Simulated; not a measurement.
SiC (zinc blende, 3C), {100} plane, cut in the gap of 1.09 Å between C and Si layers, slip along 1/2<110> (one of the two unlike <110> directions of this polar plane). One fault in a tilted periodic cell of 16 layers (17.519 Å high, held); atoms relax along the normal alone, which with the held height raises the peaks somewhat. Slip vector 3.097 Å long. k-points: Γ-centred 8×8×2 mesh; occupations: Fermi-Dirac, 0.050 eV; spin polarisation not allowed. No spin-orbit coupling.

What is the computed shape of the fault-energy line (peak, inner minima, steepest slope) (PBE)?


highest fault energy on the line: 6970 mJ/m² at 0.50 of the slip
inner minima (faults that can rest on this line): none on the points computed
steepest rise (ideal shear stress of rigid slip, from neighbouring points): 74 GPa
pressure of the held cell at the peak: 0.22 GPa
(fraction of slip, γ (mJ/m²)): (0.000, 0); (0.083, 365); (0.167, 1430); (0.250, 3076); (0.333, 4983); (0.417, 6448); (0.500, 6966); (0.583, 6448); (0.667, 4983); (0.750, 3076); (0.833, 1430); (0.917, 365)
